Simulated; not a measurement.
Base system: Ge$_{2}$Sb$_{2}$Te$_{5}$ (Petrov stacking, Te-Sb-Te-Ge-Te-Te-Ge-Te-Sb along c, with Ge in the layers next to the van der Waals gap; space group P-3m1, No. 164; a = 4.234 Å, c = 17.436 Å). Axes: x lies along a and z along c of the hexagonal cell.

Computed with PBE-D3(BJ), spin-orbit coupling left out, earlier PAW set.

For the base:

```
Quantity                        Result
-----------------------------  -------
Pressure                       0.0 GPa
Shortest interatomic distance  2.832 Å
Band gap                          zero
```

Now apply this change: the cell is compressed by 2.81 % along z with no lateral relaxation; the atoms relax in the strained cell.

Question: Estimate the effect on the pressure, largest internal atomic displacement, energy relative to the base, shortest interatomic distance and band gap.

Answer: The pressure (mean of the normal stresses, compression positive) goes from zero to 1.1 GPa; the largest internal atomic displacement comes out as 0.055 Å; the energy increases by 4.6 meV/atom; the shortest interatomic distance decreases by 0.0076 Å, from 2.832 Å to 2.825 Å; the band gap stays zero.

Spin-orbit coupling, missing from the scalar runs, can matter with Sb and Te. No phonon test of stability was made. All final runs are without spin polarisation. The program warned that a D3 coordination switch lies within reach, so dispersion energies are less smooth here. A zero or small gap of Ge2Sb2Te5 can be the functional's error rather than a property of the material. It can also depend on the stacking: the Kooi–De Hosson order, with Sb next to the van der Waals gap, is usually computed to be lower in energy and was not run here.
